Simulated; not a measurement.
Start of a relaxation of hcp Hf (0 0 1) on 4H silicon carbide (0 0 1) (film strained to the substrate, faces as cut), prepared with a machine-learned potential:

```xyz
20
Lattice="3.0941 0.0000 0.0191 1.5470 2.6796 0.0347 0.9717 -0.1472 30.8252" Properties=species:S:1:pos:R:3 pbc="T T T"
Si     3.1963     0.2812     1.0257
Si     3.1325     0.1033     6.0124
Si     1.6004     1.0560     3.4819
Si     3.1447     1.8733     8.5575
C      3.1496     0.1725     2.8717
C      3.1462     0.0908     7.9040
C      1.5902     1.0054     5.3674
C      3.1615     1.8915    10.4484
Si     3.1610     0.1027    11.0618
Si     3.1372     0.1026    16.1146
Si     1.6176     1.0071    13.5837
Si     3.0892     1.8616    18.6954
C      3.1673     0.1175    12.9489
C      3.0953     0.0830    17.9827
C      1.5938     1.0023    15.4662
C      3.0548     1.8360    20.5125
Hf     1.4932     0.9284    21.6174
Hf     2.9184     1.6928    24.4330
Hf     4.2790     0.6460    27.0914
Hf     2.6675     1.1031    29.7722
```

Level of theory: PBE (plane waves to 420 eV, PAW). Spin–orbit coupling is left out; the runs are not spin-polarised. Its k-point mesh 12×12×1, Fermi–Dirac width 0.05 eV.

Held fixed: cell quantities a, b, gamma; free forces relaxed under 0.04 eV/Å.

Task: What does it relax into, and how much energy is released?

Result: The energy falls by 0.231 eV, and the end has space group P1.

```xyz
20
Lattice="3.0939 -0.0003 0.0367 1.5467 2.6790 0.0740 1.1468 0.2035 30.8498" Properties=species:S:1:pos:R:3 pbc="T T T"
Si     3.3091     0.4655     0.9844
Si     3.2502     0.3615     6.0384
Si     1.7327     1.3074     3.5044
Si     3.2210     2.0959     8.6075
C      3.2872     0.4274     2.8725
C      3.2286     0.3229     7.9304
C      1.7106     1.2679     5.4037
C      3.1996     2.0582    10.5062
Si     3.1924     0.2592    11.1023
Si     3.1341     0.1571    16.1678
Si     1.6164     1.1015    13.6349
Si     3.1038     1.8912    18.7333
C      3.1709     0.2214    12.9946
C      3.1116     0.1184    18.0597
C      1.5944     1.0633    15.5335
C      3.0815     1.8519    20.5981
Hf     1.5221     0.9369    21.6253
Hf     3.0160     1.7503    24.5496
Hf     4.5304     0.8016    27.0555
Hf     2.9378     1.6133    29.7398
```
